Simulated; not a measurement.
Worked example: self-consistent single point of ZnHg₃ (Fm-3m, 4 atoms in the cell) in the unnamed code.

Computed with PBEsol with spin-orbit coupling, PAW files made with PBE (plane waves; the unnamed code).

```yaml
crystal:
  lattice:
    - [0.00000, 3.67772, 3.67772]
    - [3.67772, 0.00000, 3.67772]
    - [3.67772, 3.67772, 0.00000]
  atoms:
    - { symbol: Zn, position: [0.00000, 0.00000, 0.00000] }
    - { symbol: Hg, position: [0.25000, 0.25000, 0.25000] }
    - { symbol: Hg, position: [0.75000, 0.75000, 0.75000] }
    - { symbol: Hg, position: [0.50000, 0.50000, 0.50000] }
```

Reference input (self-consistent single point, DFT, PBEsol, plane waves, PAW files made with PBE): basis.ecutwfc = 420 eV; kpoints.mp_grid.grid = 8 8 8; hamiltonian.xc = pbesol; hamiltonian.pseudopotentials = {kind: paw} (the program's default PAW files); scf.occupations.method = gaussian; scf.occupations.width = 0.2 eV. This run's input differs from it in these lines:

Unnamed-code input:
```diff
@@ -17,3 +17,6 @@
   xc: pbesol
-  pseudopotentials: { paw: { folder: ./paw }, kind: paw }
+  pseudopotentials: { paw: { folder: ./paw }, kind: paw_fr }
+magnetization:
+  noncollinear: true
+  spin_orbit: true
 scf:
```

Output (repeated stretches shortened):

```
SCF iter   1: F=—  HF=-44410.611127 eV  |F-HF|=—  |Δ(HF+E_count)|=         —  Δρ=4.03e-2  dr2=2.23e0  dr2_m=0.00e0 (ungated)  ethr=3.10e-3  |M|=0.00e0 ∫|m|=0.00e0 μB  |m|>n=0.0e0 m-floor=0.0e0 τ_xc=0.0e0  β_m=0.30  ⟨swp⟩=7.5  Hψ=5839  notcnv=0  defer=14
all-band conjugate gradients solve this SCF's bands
preconditioner: auto → Resta (q_TF=auto, 2.585 Å⁻¹)
   [... lines left out ...]
SCF iter   9: F=—  HF=-44409.928678 eV  |F-HF|=—  |Δ(HF+E_count)|=   8.01e-8  Δρ=1.23e-5  dr2=1.04e-7  dr2_m=0.00e0 (ungated)  ethr=1.39e-10  |M|=0.00e0 ∫|m|=0.00e0 μB  |m|>n=0.0e0 m-floor=0.0e0 τ_xc=0.0e0  β_m=0.97  ⟨swp⟩=10.3  Hψ=5999  notcnv=0
SCF iter  10: F=-44409.928678 eV  HF=-44409.928678 eV  |F-HF|=1.42e-9  |Δ(HF+E_count)|=   1.74e-8  Δρ=2.46e-6  dr2=6.38e-9  dr2_m=0.00e0 (ungated)  ethr=1.39e-10  |M|=0.00e0 ∫|m|=0.00e0 μB  |m|>n=0.0e0 m-floor=0.0e0 τ_xc=0.0e0  ⟨swp⟩=3.0  Hψ=3309  notcnv=0
SCF 1 converged in 10 iterations: F = -44409.928678 eV  dr2 = 6.38e-9
Magnetization: |M| = 0.0000 μB,  M = (+0.0000, +0.0000, +0.0000) μB
Absolute magnetization: 0.0000 μB (∫|m|)
  site 0: m = (+0.0000, +0.0000, +0.0000) μB, |m| = 0.0000 μB  (R = 1.31 Å)
  site 1: m = (+0.0000, +0.0000, +0.0000) μB, |m| = 0.0000 μB  (R = 1.31 Å)
  site 2: m = (+0.0000, +0.0000, +0.0000) μB, |m| = 0.0000 μB  (R = 1.31 Å)
  site 3: m = (+0.0000, +0.0000, +0.0000) μB, |m| = 0.0000 μB  (R = 1.31 Å)
Free energy (F): -44409.928678 eV
Internal energy: -44409.915086 eV  (E = F + TS)
E sigma→0 (E₀):  -44409.921882 eV
Entropy (-TS):   -0.013592 eV (-3.398 meV/atom)
Fermi energy:    11.269411 eV
--- Forces (eV/Å), atoms counted from 1 ---
  atom   1  Zn     0.00000000    -0.00000000     0.00000000
   [... zero for the other atoms too ...]
--- Stress (GPa, compression-positive) ---
       -4.794364       0.000000       0.000000
        0.000000      -4.794364      -0.000000
        0.000000      -0.000000      -4.794364
  P = ⅓ Tr σ = -4.7944 GPa (-47.944 kbar)
  The stress holds the Pulay correction. Without it, at fixed plane waves, as pw.x and ABINIT print it: P = -4.8865 GPa
```

The run converged in 10 iterations. Against the reference run the pressure goes from -3.94 to -4.79 GPa.

The starting cell comes from a database of computed structures (which also holds hypothetical and non-ambient phases and stackings), without a prior relaxation at this level. Its lattice was rescaled by a random factor within 2.5 % of one. With a pressure of about -5 GPa the cell is away from its equilibrium volume at this level. The unnamed code's pressure includes its estimate of the finite-basis (Pulay) stress.
